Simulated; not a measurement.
CdTe (Imm2), r2SCAN with spin-orbit coupling, rigid bands: Condition of this run: uniaxial stress along [110] of 0.5 GPa (compression positive) (the target of the relaxation). band gap 0.99 eV, N_c = 7.41e17 cm⁻³ and N_v = 8.70e18 cm⁻³ at 300 K, conductivity masses along z (a = (-0.02, 3.22, 3.27) Å; b = (3.22, -0.02, 3.27) Å; c = (3.20, 3.20, 0.00) Å) of 0.0999 mₑ (electrons) and 0.565 mₑ (holes). Take k_BT = 0.02585 eV.

**Question.** What thermal injection velocity √(2k_BT/πm) limits a ballistic channel along the direction named?

**Answer.** 1.70e7 cm/s for electrons and 7.16e6 cm/s for holes, a ratio of √(m_h/m_e) = 2.38, for dilute carriers.

**Question.** What built-in voltage has an abrupt junction with N_A = 1e16 and N_D = 1e17 cm⁻³, all dopants ionised?

**Answer.** V_bi = E_g/e − (k_BT/e) ln(N_c N_v/(N_A N_D)) = 0.99 − 0.02585 × 8.77 = 0.76 V. It follows the computed gap one for one.

**Question.** Find the intrinsic carrier density and the intrinsic Fermi level.

**Answer.** n_i = √(N_c N_v) exp(−E_g/2k_BT) = 2.54e18 × exp(−19.15) = 1.2e10 cm⁻³. The level lies (k_BT/2) ln(N_v/N_c) = 32 meV from mid-gap (positive towards the conduction band). Each 0.1 eV added to the gap lowers n_i by a factor of 6.9.

Rigid, parabolic bands with the computed gap; masses take one relaxation time for all states. Geometry: cell and atoms relaxed with PBEsol.
